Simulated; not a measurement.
For cubic perovskite CsPbCl3 (cubic high-temperature phase), PBE (plane waves, PAW) gives:

| Item | Value |
|---|---|
| equilibrium lattice constant a | 5.736 Å |
| bulk modulus | 21.8 GPa |
| cohesive energy | 3.16 eV/atom |
| band gap at the measured cell | 1.93 eV |
| elastic constant C11 | 49.3 GPa |
| elastic constant C44 | 5.1 GPa |
| polycrystal shear modulus | 9.3 GPa |
| formation enthalpy | -1.566 eV/atom |

**Question.** What does HSE06 (plane waves, PAW) give for the same quantities?

**Answer.** 
- lattice constant a: 5.706 Å (decreases by 0.5 %)
- bulk modulus: 23.2 GPa (increases by 6.4 %)
- cohesive energy: 3.10 eV/atom (drops by 0.06 eV/atom)
- band gap at the measured cell: 2.60 eV (increases by 0.67 eV)
- elastic constant C11: 52.8 GPa (rises by 7.1 %)
- elastic constant C44: 5.4 GPa (goes up by 5.9 %)
- Voigt–Reuss–Hill shear modulus: 9.9 GPa (increases by 6.5 %)
- formation enthalpy: -1.616 eV/atom (moves by -0.050 eV/atom)

Changes are worked out from the printed values.

Unless a cell is named, each level is at its own relaxed cell (PBE 37.74, HSE06 37.16 Å³/atom).

Levels without +SOC leave out spin–orbit coupling, which shifts energies and cells of such heavy elements.

Spin–orbit coupling is included only where a level's name says +SOC; with heavier elements it mostly lowers gaps and can invert bands. Density-functional gaps are differences of (generalised) Kohn–Sham levels.

Caveats: hybrids on metals are sensitive to the k mesh and can open a false gap (HSE06); the relaxation could not lower the start's symmetry, so the cell can be a saddle point above a distorted one (PBE, HSE06). The program's density-functional and Hartree–Fock values are scalar-relativistic unless marked +SOC, with PAW data made under PBE.
